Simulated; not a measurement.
A periodic model of liquid or glassy (it is in mid-quench) Ti10Al12O38: The frame is taken from the quench, at a set temperature of 1350 K (mean kinetic temperature of the ramp that ends there 1365 K), run with the CHGNet potential and a short-range wall. O atoms were pushed apart under 1.9 Å during the dynamics, to hinder bonds among them. The volume is set by the preparation, not predicted. It is a model cell: composition and starting density were chosen by hand, and all elements were melted together. The stretch lasted under a few ps.

```
CELL_PARAMETERS angstrom
      9.01187     0.00000     0.00000
      0.00000     9.01187     0.00000
      0.00000     0.00000     9.01187
ATOMIC_POSITIONS crystal
  Ti 0.15102 0.42522 0.63060
  Ti 0.58219 0.01215 0.09991
  Ti 0.80146 0.49561 0.19428
  Ti 0.33998 0.05351 0.32762
  Ti 0.30159 0.70677 0.55348
  Ti 0.65802 0.31686 0.86564
  Ti 0.00642 0.93691 0.88452
  Ti 0.64285 0.76316 0.58979
  Ti 0.16398 0.59858 0.99041
  Ti 0.39338 0.41081 0.40502
  Al 0.89308 0.96715 0.53902
  Al 0.43582 0.70222 0.22322
  Al 0.57392 0.12084 0.62390
  Al 0.12770 0.22652 0.10777
  Al 0.81583 0.33157 0.51617
  Al 0.92896 0.62923 0.71676
  Al 0.23561 0.04772 0.69501
  Al 0.38751 0.36745 0.07173
  Al 0.71232 0.66044 0.93767
  Al 0.05870 0.77287 0.26228
  Al 0.40235 0.83237 0.86973
  Al 0.92594 0.11735 0.26832
  O  0.69486 0.68293 0.13659
  O  0.76891 0.46333 0.96119
  O  0.95464 0.30555 0.19897
  O  0.24705 0.95503 0.50837
  O  0.36942 0.69129 0.99770
  O  0.51748 0.68796 0.44180
  O  0.04974 0.55050 0.85294
  O  0.44249 0.50866 0.22286
  O  0.42579 0.17465 0.10974
  O  0.96608 0.59452 0.21575
  O  0.84872 0.76976 0.58443
  O  0.02261 0.07389 0.03162
  O  0.21389 0.89516 0.84724
  O  0.20248 0.39158 0.06551
  O  0.94188 0.45067 0.60244
  O  0.67199 0.30821 0.64226
  O  0.68093 0.12266 0.91849
  O  0.74538 0.99643 0.19504
  O  0.17844 0.13637 0.27334
  O  0.43468 0.76839 0.69567
  O  0.49497 0.41600 0.91917
  O  0.11341 0.77721 0.07520
  O  0.35971 0.49606 0.59028
  O  0.73671 0.39183 0.34981
  O  0.18290 0.25243 0.71708
  O  0.96657 0.92693 0.33663
  O  0.20550 0.38333 0.42785
  O  0.88019 0.14567 0.47287
  O  0.68700 0.62112 0.74109
  O  0.57371 0.84075 0.95229
  O  0.10856 0.69886 0.63156
  O  0.68463 0.96644 0.60944
  O  0.25575 0.74005 0.34122
  O  0.86551 0.77928 0.85934
  O  0.44481 0.90275 0.21362
  O  0.42484 0.07484 0.77694
  O  0.45315 0.16773 0.46686
  O  0.00799 0.02529 0.69528
```

Level of theory: PBE, scalar-relativistic without spin-orbit coupling (plane waves to 420 eV, PAW). Sampling: the zone centre alone; Fermi-Dirac width 0.1 eV; no spin polarisation.

### Question
What static pressure (without the ions' kinetic part) does the frame have on this sampling and cutoff?

### Answer
-0.99 GPa

### Question
What forces act on the atoms?

### Answer

```json
[
 {"atom": "Ti1", "Fx": "0.55", "Fy": "-1.73", "Fz": "0.15"},
 {"atom": "Ti2", "Fx": "1.90", "Fy": "-0.65", "Fz": "-4.08"},
 {"atom": "Ti3", "Fx": "0.26", "Fy": "0.40", "Fz": "-1.74"},
 {"atom": "Ti4", "Fx": "1.03", "Fy": "-2.52", "Fz": "2.96"},
 {"atom": "Ti5", "Fx": "-0.93", "Fy": "2.50", "Fz": "-0.73"},
 {"atom": "Ti6", "Fx": "0.36", "Fy": "-0.33", "Fz": "-0.41"},
 {"atom": "Ti7", "Fx": "0.50", "Fy": "-1.37", "Fz": "-0.04"},
 {"atom": "Ti8", "Fx": "-0.60", "Fy": "-1.87", "Fz": "1.49"},
 {"atom": "Ti9", "Fx": "2.19", "Fy": "2.77", "Fz": "4.37"},
 {"atom": "Ti10", "Fx": "1.10", "Fy": "-0.50", "Fz": "2.26"},
 {"atom": "Al11", "Fx": "0.22", "Fy": "-1.81", "Fz": "0.32"},
 {"atom": "Al12", "Fx": "0.66", "Fy": "1.69", "Fz": "-0.13"},
 {"atom": "Al13", "Fx": "-2.36", "Fy": "0.68", "Fz": "1.81"},
 {"atom": "Al14", "Fx": "-3.56", "Fy": "-0.68", "Fz": "0.35"},
 {"atom": "Al15", "Fx": "0.28", "Fy": "-0.89", "Fz": "-0.80"},
 {"atom": "Al16", "Fx": "-1.83", "Fy": "2.16", "Fz": "-1.66"},
 {"atom": "Al17", "Fx": "0.27", "Fy": "0.02", "Fz": "-0.09"},
 {"atom": "Al18", "Fx": "3.96", "Fy": "0.02", "Fz": "-0.34"},
 {"atom": "Al19", "Fx": "-1.22", "Fy": "2.32", "Fz": "0.37"},
 {"atom": "Al20", "Fx": "0.31", "Fy": "-0.87", "Fz": "0.38"},
 {"atom": "Al21", "Fx": "-0.33", "Fy": "1.89", "Fz": "0.57"},
 {"atom": "Al22", "Fx": "-1.61", "Fy": "-1.22", "Fz": "0.28"},
 {"atom": "O23", "Fx": "-0.35", "Fy": "-2.67", "Fz": "0.98"},
 {"atom": "O24", "Fx": "1.16", "Fy": "-0.49", "Fz": "1.26"},
 {"atom": "O25", "Fx": "0.30", "Fy": "-2.05", "Fz": "-0.68"},
 {"atom": "O26", "Fx": "1.46", "Fy": "1.11", "Fz": "0.35"},
 {"atom": "O27", "Fx": "-2.39", "Fy": "-3.16", "Fz": "1.50"},
 {"atom": "O28", "Fx": "0.06", "Fy": "0.18", "Fz": "-1.09"},
 {"atom": "O29", "Fx": "-0.53", "Fy": "-1.65", "Fz": "-2.08"},
 {"atom": "O30", "Fx": "-1.04", "Fy": "-3.31", "Fz": "0.03"},
 {"atom": "O31", "Fx": "-0.35", "Fy": "0.81", "Fz": "1.72"},
 {"atom": "O32", "Fx": "1.52", "Fy": "1.09", "Fz": "1.19"},
 {"atom": "O33", "Fx": "0.62", "Fy": "-0.41", "Fz": "-1.94"},
 {"atom": "O34", "Fx": "0.34", "Fy": "0.71", "Fz": "0.11"},
 {"atom": "O35", "Fx": "-0.97", "Fy": "1.46", "Fz": "-0.81"},
 {"atom": "O36", "Fx": "0.04", "Fy": "1.74", "Fz": "-1.03"},
 {"atom": "O37", "Fx": "0.46", "Fy": "0.54", "Fz": "0.41"},
 {"atom": "O38", "Fx": "-1.38", "Fy": "-1.98", "Fz": "1.56"},
 {"atom": "O39", "Fx": "-0.19", "Fy": "2.41", "Fz": "0.50"},
 {"atom": "O40", "Fx": "0.20", "Fy": "2.09", "Fz": "0.48"},
 {"atom": "O41", "Fx": "-1.53", "Fy": "0.50", "Fz": "-0.64"},
 {"atom": "O42", "Fx": "0.44", "Fy": "-0.26", "Fz": "-1.89"},
 {"atom": "O43", "Fx": "-0.90", "Fy": "-0.89", "Fz": "0.12"},
 {"atom": "O44", "Fx": "-0.96", "Fy": "-0.25", "Fz": "-0.85"},
 {"atom": "O45", "Fx": "0.05", "Fy": "0.61", "Fz": "0.75"},
 {"atom": "O46", "Fx": "-1.37", "Fy": "0.65", "Fz": "0.87"},
 {"atom": "O47", "Fx": "-0.05", "Fy": "1.10", "Fz": "-0.80"},
 {"atom": "O48", "Fx": "0.59", "Fy": "-0.47", "Fz": "1.03"},
 {"atom": "O49", "Fx": "-1.14", "Fy": "-0.64", "Fz": "-1.29"},
 {"atom": "O50", "Fx": "-0.41", "Fy": "2.76", "Fz": "-1.73"},
 {"atom": "O51", "Fx": "0.01", "Fy": "-0.36", "Fz": "-0.83"},
 {"atom": "O52", "Fx": "1.86", "Fy": "1.94", "Fz": "0.65"},
 {"atom": "O53", "Fx": "2.49", "Fy": "-1.86", "Fz": "-0.99"},
 {"atom": "O54", "Fx": "0.04", "Fy": "0.72", "Fz": "-1.00"},
 {"atom": "O55", "Fx": "-0.95", "Fy": "-1.75", "Fz": "-0.83"},
 {"atom": "O56", "Fx": "1.91", "Fy": "0.47", "Fz": "1.36"},
 {"atom": "O57", "Fx": "-0.67", "Fy": "0.72", "Fz": "1.12"},
 {"atom": "O58", "Fx": "0.21", "Fy": "-0.17", "Fz": "-2.52"},
 {"atom": "O59", "Fx": "-0.09", "Fy": "1.64", "Fz": "-1.45"},
 {"atom": "O60", "Fx": "0.37", "Fy": "-0.89", "Fz": "1.14"}
]
```
(forces in eV/Å)
